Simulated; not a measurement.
Pair distribution function (Li-O) of Li3OCl (antiperovskite; a metastable compound), cell Li81Cl27O27, begun in the crystal structure [in the run: it stayed crystalline; mean temperature 490 K (target 500 K); density 1.96 g/cm³, volume +2 % from the start crystal's; Γ point only, which a denser mesh shifts by -0.1 GPa in pressure and 0.00 eV/Å in forces], from MD at 490 K. Computed with PBE (plane waves, PAW). Volume per atom 12.25 Å³, mean pressure 0.1 GPa.

(r (Å), g(r)): (1.18, 0.00); (1.22, 0.00); (1.26, 0.00); (1.30, 0.00); (1.34, 0.00); (1.38, 0.00); (1.42, 0.00); (1.46, 0.00); (1.50, 0.00); (1.54, 0.00); (1.58, 0.00); (1.62, 0.00); (1.66, 0.05); (1.70, 0.27); (1.74, 0.84); (1.78, 2.16); (1.82, 4.17); (1.86, 6.00); (1.90, 7.92); (1.94, 8.60); (1.98, 8.10); (2.02, 7.09); (2.06, 5.73); (2.10, 3.99); (2.14, 2.81); (2.18, 1.88); (2.22, 1.12); (2.26, 0.65); (2.30, 0.37); (2.34, 0.22); (2.38, 0.12); (2.42, 0.06); (2.46, 0.03); (2.50, 0.02); (2.54, 0.01); (2.58, 0.00); (2.62, 0.00); (2.66, 0.00); (2.70, 0.00); (2.74, 0.00); (2.78, 0.00); (2.82, 0.00); (2.86, 0.00); (2.90, 0.00); (2.94, 0.00); (2.98, 0.00); (3.02, 0.00); (3.06, 0.00); (3.10, 0.00); (3.14, 0.00); (3.18, 0.00); (3.22, 0.00); (3.26, 0.00); (3.30, 0.00); (3.34, 0.00); (3.38, 0.00); (3.42, 0.00); (3.46, 0.00); (3.50, 0.00); (3.54, 0.00); (3.58, 0.00); (3.62, 0.00); (3.66, 0.01); (3.70, 0.01); (3.74, 0.02); (3.78, 0.03); (3.82, 0.05); (3.86, 0.09); (3.90, 0.16); (3.94, 0.26); (3.98, 0.45); (4.02, 0.74); (4.06, 1.03); (4.10, 1.37); (4.14, 1.80); (4.18, 2.27); (4.22, 2.67); (4.26, 3.16); (4.30, 3.64); (4.34, 3.92); (4.38, 3.96); (4.42, 3.83); (4.46, 3.82); (4.50, 3.48); (4.54, 3.05); (4.58, 2.60); (4.62, 2.16); (4.66, 1.67); (4.70, 1.27); (4.74, 0.94)

Task: Read off where the first shell ends and the number of neighbours in it.

Result: g is nil from 2.58 to 3.62 Å, so any cut there serves; 2.0 O round each Li and 6.0 Li round each O in the shell, from n = 4πρ∫r²g(r)dr.
